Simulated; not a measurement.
Start from Cd in the hcp (Mg type) structure (space group P6_3/mmc, No. 194; a = 3.016 Å, c = 5.819 Å).

Perturbation: a hydrostatic pressure of 2.1 GPa.

Levels (PAW): PBE (420 eV, no spin-orbit coupling); PBE+SOC (420 eV, with spin-orbit coupling).

The geometry is relaxed with PBE.

| Quantity | Value |
|---|---|
| PBE pressure | 2.1 GPa |

**Question.** What does PBE+SOC give at this geometry for the pressure?

**Answer.** The pressure decreases by 0.2 GPa, from 2.1 GPa to 1.9 GPa.

Single points use the geometry relaxed with PBE. Differences between runs with and without spin-orbit coupling are approximate. Load acts through the strain it causes; cell and atoms are relaxed under it. Stability against distortions was not tested.
